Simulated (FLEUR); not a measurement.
# FLEUR run on FeAl (P1, 2 atoms in the cell): self-consistent single point

Method: PBE, all-electron FLAPW (FLEUR), scalar-relativistic valence.

This input was run:

Input of the input generator:

```
FeAl crystal
&input film=f /
2.9100000000 0.0000000000 0.0000000000
0.0000000000 2.9100000000 0.0000000000
0.0000000000 0.0000000000 2.9100000000
1.8897261246
1.0 1.0 1.0

2
13 0.5036130000 0.4976460000 0.5021160000
26 -0.0036130000 0.0023540000 -0.0021160000

&comp jspins=1 /
&kpt div1=10 div2=10 div3=10 gamma=t /
&end /
```

```xml
<?xml version="1.0" encoding="UTF-8" standalone="no"?>
<fleurInput fleurInputVersion="0.39">
   <comment>
      FeAl crystal                                                                                        
   </comment>
   <calculationSetup>
      <cutoffs Kmax="4.6" Gmax="13.8" GmaxXC="13.8" numbands="0"/>
      <scfLoop itmax="80" minDistance="0.00001" maxIterBroyd="99" imix="Anderson" alpha="0.05" precondParam="0.0" spinf="2.0"/>
      <coreElectrons ctail="T" frcor="F" kcrel="0" coretail_lmax="0"/>
      <xcFunctional name="pbe" relativisticCorrections="F"/>
      <magnetism jspins="1"/>
      <soc l_soc="F" theta="0.0" phi="0.0" spav="F"/>
      <expertModes spex="0" secvar="F"/>
      <geometryOptimization l_f="T" forcealpha="1.0" forcemix="BFGS" epsdisp="0.00001" epsforce="0.00001"/>
      <ldaU l_linMix="F" mixParam="0.05" spinf="1.0"/>
   </calculationSetup>
   <cell>
      <bzIntegration valenceElectrons="19.0" mode="hist" fermiSmearingEnergy="0.00367493">
         <kPointListSelection listName="default-1"/>
         <!-- k-points included here -->
         <xi:include xmlns:xi="http://www.w3.org/2001/XInclude" href="kpts.xml"> </xi:include>
      </bzIntegration>
      <!-- symmetry operations included here -->
      <xi:include xmlns:xi="http://www.w3.org/2001/XInclude" href="sym.xml"> </xi:include>
      <bulkLattice scale="1.0">
         <bravaisMatrix>
            <row-1>    5.4991030225859996     0.0000000000000000     0.0000000000000000</row-1>
            <row-2>    0.0000000000000000     5.4991030225859996     0.0000000000000000</row-2>
            <row-3>    0.0000000000000000     0.0000000000000000     5.4991030225859996</row-3>
         </bravaisMatrix>
      </bulkLattice>
   </cell>
   <atomSpecies>
      <species name="Aluminum (Al)" element="Al" atomicNumber="13">
         <mtSphere radius="1.73" gridPoints="599" logIncrement="0.019"/>
         <atomicCutoffs lmax="8" lnonsphr="6"/>
         <electronConfig flipSpins="F">
            <coreConfig>(1s1/2) (2s1/2) (2p1/2) (2p3/2)</coreConfig>
            <valenceConfig>(3s1/2) (3p1/2) (3p3/2)</valenceConfig>
            <stateOccupation state="(3p1/2)" spinUp="0.1666666666667" spinDown="0.1666666666667"/>
            <stateOccupation state="(3p3/2)" spinUp="0.3333333333333" spinDown="0.3333333333333"/>
         </electronConfig>
         <energyParameters s="3" p="3" d="3" f="4"/>
      </species>
      <species name="Iron (Fe)" element="Fe" atomicNumber="26">
         <mtSphere radius="2.57" gridPoints="885" logIncrement="0.014"/>
         <atomicCutoffs lmax="10" lnonsphr="8"/>
         <electronConfig flipSpins="F">
            <coreConfig>(1s1/2) (2s1/2) (2p1/2) (2p3/2)</coreConfig>
            <valenceConfig>(3s1/2) (3p1/2) (3p3/2) (4s1/2) (3d3/2) (3d5/2)</valenceConfig>
            <stateOccupation state="(3d3/2)" spinUp="1.2" spinDown="1.2"/>
            <stateOccupation state="(3d5/2)" spinUp="1.8" spinDown="1.8"/>
         </electronConfig>
         <energyParameters s="4" p="4" d="3" f="4"/>
         <lo type="SCLO" l="0" n="3" eDeriv="0"/>
         <lo type="SCLO" l="1" n="3" eDeriv="0"/>
      </species>
   </atomSpecies>
   <atomGroups>
      <atomGroup species="Aluminum (Al)">
         <relPos label="                   1">-.4963870000 .4976460000 -.4978840000</relPos>
         <force calculate="T" relaxXYZ="TTT"/>
      </atomGroup>
      <atomGroup species="Iron (Fe)">
         <relPos label="                   2">-.0036130000 .0023540000 -.0021160000</relPos>
         <force calculate="T" relaxXYZ="TTT"/>
      </atomGroup>
   </atomGroups>
   <output dos="F" band="F" slice="F">
      <checks vchk="F" cdinf="F"/>
      <bandDOS minEnergy="-.5*Htr" maxEnergy="0.5*Htr" sigma="0.015" storeEVData="T"/>
      <vacuumDOS vacdos="F" integ="F" star="F" nstars="0" locx1="0.0" locy1="0.0" locx2="0.0" locy2="0.0" nstm="0" tworkf="0.0"/>
      <unfoldingBand unfoldBand="F" supercellX="1" supercellY="1" supercellZ="1"/>
      <plotting iplot="0" polar="F">
         <plot TwoD="T" vec1="  1.0  0.0  0.0" vec2="  0.0  1.0  0.0" vec3="  0.0  0.0  1.0" zero="  0.0  0.0  0.0" file="plot"/>
      </plotting>
      <chargeDensitySlicing numkpt="0" minEigenval="0.0" maxEigenval="0.0" nnne="0" pallst="F"/>
      <specialOutput eonly="F"/>
      <magneticCircularDichroism mcd="F" energyLo="-10.0" energyUp="0.0"/>
   </output>
  <!-- We include the file relax.xml here to enable relaxations (see documentation) -->
  <xi:include xmlns:xi="http://www.w3.org/2001/XInclude" href="relax.xml"> <xi:fallback/> </xi:include>
</fleurInput>
```

Output (repeated stretches shortened):

```
      Welcome to FLEUR        (www.flapw.de)
      MaX-Release 8.1          (www.max-centre.eu)

 ========== k-point set info ==========
 Selected k-point list: default-1
 k-point list type: mesh
 10 x 10 x 10
 Number of k points: 504

 ------------Calculation Setup---------------------------
           1           2           3           4           6           7           8           9          12          14          18          21          24          28          36          42          56          63          72          84         [...]
 Number of basis functions:          304
 Iteration:     1   Distance:      14.40253343 me/bohr^3
 Iteration:     2   Distance:      12.57958193 me/bohr^3
 Iteration:     3   Distance:      10.79190556 me/bohr^3
 Iteration:     4   Distance:       2.61065254 me/bohr^3
 Iteration:     5   Distance:       3.68346868 me/bohr^3
 Iteration:     6   Distance:       0.37272857 me/bohr^3
   [... 6 lines left out ...]
 Iteration:    13   Distance:       0.00053565 me/bohr^3
 Iteration:    14   Distance:       0.00023570 me/bohr^3
 Iteration:    15   Distance:       0.00023376 me/bohr^3
 Iteration:    16   Distance:       0.00002521 me/bohr^3
 Iteration:    17   Distance:       0.00000219 me/bohr^3
 Reset of history

 Run finished successfully
 Stop message:
   Structural relaxation: new displacements generated

[file out, last iteration]
             iter=     18
          p o t e n t i a l   g e n e r a t o r
[...]
          integral of pseudo charge density inside the slab=        0.000000   0.000000
     coulomb potential in the interstitial region:
          density-coulomb potential integrals
          total density-coulomb potenti    -2299.3611711495
          density-effective potential integrals for spin  1
          total density-effective poten   -2.3960877089E+03
          charge density-energy density integrals
          total charge density-energy d   -7.4621748771E+01
 Updated energy parameters for spin:           1
  Atom    1 3s branch from -3.36 to  3.27 htr. ; e_l = -0.0408
  Atom    1 3p branch from -1.92 to  3.62 htr. ; e_l =  0.0892
  Atom    1 3d branch from -9.99 to  3.36 htr. ; e_l =  0.2512
  Atom    1 4f branch from -9.99 to  6.57 htr. ; e_l =  0.4132
  Atom    2 4s branch from -2.81 to  1.37 htr. ; e_l =  0.2146
  Atom    2 4p branch from -1.55 to  1.87 htr. ; e_l =  0.3439
  Atom    2 3d branch from -9.99 to  0.43 htr. ; e_l =  0.3276
  Atom    2 4f branch from -9.99 to  3.00 htr. ; e_l =  0.6543
  Atom    2 3s branch from-29.47 to -2.81 htr. ; e_l(l -2.8076
  Atom    2 3p branch from-25.02 to -1.55 htr. ; e_l(l -1.5622
[...]
 fermi energy and band-weighting factors:
at   0.00000   0.00000   0.00000   k-weight:    0.001000
   15 eigenvalues :
   -2.807795   -1.560970   -1.560969   -1.560965   -0.013072    0.281689    0.281696    0.363946
    0.363981    0.363984    0.587151    0.587161    0.587236    0.706691    0.706694
   [... 2 blocks of this kind left out ...]

[...]
FERMIE:
          first approx. to ef    (T=0)  :   0.358141 htr   (energy of the highest occ. eigenvalue)
          number of occ. states  (T=0)  :       4786
          first approx. to seigv (T=0)  : -11.989034 htr
          sum of weights of occ. states :   9.501000
          sum of semicore charge        :   0.000000 e
FERHIS:  Fermi-Energy by histogram:
          bandgap                     :   0.000001 htr
          charge neutrality (T=0)     :   0.002000    (zero if the highest occ. eigenvalue is "entirely" occupied)
     EF_NEWTON:  Adjust Fermi-Energy by Newton-Method.
               Number of iterations needed  :   4
               The error in the weight is   : -0.98654E-12
               The error in ef is           :  0.25353E-13 htr
     -->  new fermi energy            :   0.359528 htr
          valence charge              :  19.000000 e
          actual charge blw ef-8kt    :  15.374000 e
          actual charge blw ef+8kt    :  19.000000 e
          number of occ. states       :      5007
          sum of the valence weights  :    9.500000
          entropy         :   0.938577 *kb htr/K =   0.00000 htr/K
          sum of val. single particle energies:       -11.9880579441 htr
 Direct bandgap for spin            1 :    2.2234645718731683E-003  Htr
 at k-point           63  with k-vector   0.10000000000000001       0.10000000000000001        0.0000000000000000
          valence density: spin= 1
[...]
     l-like charge
     atom     s        p        d        f        total
 -->  1    0.25470  0.25973  0.04530  0.00304    0.56308
 -->  2    2.50486  6.59617  6.67866  0.02745   15.81239
          total charge for spin  1=   19.000000
          interst. charge =       2.624538
          mt charge=              0.563077   15.812385
          total charge  =   19.000000
          z= 13.     r(1)=  0.201183E-04     dx= 0.019000     m.t.index= 599
               n    l     j    energy       weight
               1.   0.   0.5  -54.9379      2.0000
               2.   0.   0.5   -3.3915      2.0000
               2.   1.   0.5   -1.9857      2.0000
               2.   1.   1.5   -1.9695      4.0000
          atom type    1  (spin 1)
          kinetic energy=  0.240261071079E+03     sum of the eigenvalues= -0.128508425213E+03
          0.04074843  electrons lost from core.
          z= 26.     r(1)=  0.108419E-04     dx= 0.014000     m.t.index= 885
               n    l     j    energy       weight
               1.   0.   0.5 -256.5149      2.0000
               2.   0.   0.5  -29.4748      2.0000
               2.   1.   0.5  -25.3262      2.0000
               2.   1.   1.5  -24.8675      4.0000
          atom type    2  (spin 1)
          kinetic energy=  0.114977027691E+04     sum of the eigenvalues= -0.722101833255E+03
          0.00000000  electrons lost from core.
          total charge for spin  1=   39.000000
          interst. charge =       2.664405
          mt charge=             10.522318   25.813277
          total charge  =   39.000000
          zc=    39.000000     qfix=    1.000000
     t o t a l  e n e r g y
          sum of eigenvalues =              -862.5983164114
          density-coulomb potential int    -2299.3611711495
          density-effective potential i    -2396.0877089071
          charge density-ex.-corr.energ      -74.6217487712
          el.-nucl. inter. diff. m.t.        284.6216309586
          Madelung term for atom type:        -9.3750083213
          el.-nucl. inter. diff. m.t.       1525.2405963634
          Madelung term for atom type:        -5.5959734040
 ---->    total energy=                    -1515.6461508976 htr
 ---->    (input%tkb*entropy) TS=              0.0034492041 htr
 ---->    free energy=                     -1515.6496001017 htr
      extrapolation for T->0
 ---->    total electron energy=           -1515.6478754996 htr
 ***** TOTAL FORCES ON ATOMS *****
 TOTAL FORCE FOR ATOM TYPE=  1  X= -2.730   Y=  2.737   Z= -2.738
                       FX_TOT=-0.002956 FY_TOT= 0.001928 FZ_TOT=-0.001733
 TOTAL FORCE FOR ATOM TYPE=  2  X= -0.020   Y=  0.013   Z= -0.012
                       FX_TOT= 0.002896 FY_TOT=-0.001888 FZ_TOT= 0.001698
```

The run converged in 17 iterations. FLEUR gives forces in its relaxation mode, with a further iteration, so its stop message speaks of a relaxation.

The starting cell has typed, rounded lattice constants, without a prior relaxation at this level. Its atoms were displaced at random from the sites of space group no. 221. Spin polarisation is off. Values depend on the basis (sphere radii, cutoffs, local orbitals), which need not be converged. The log's line on a gap gives a spacing of levels on this mesh, which the program prints for metals too.

Cost on one core of a shared machine: roughly 9 min.
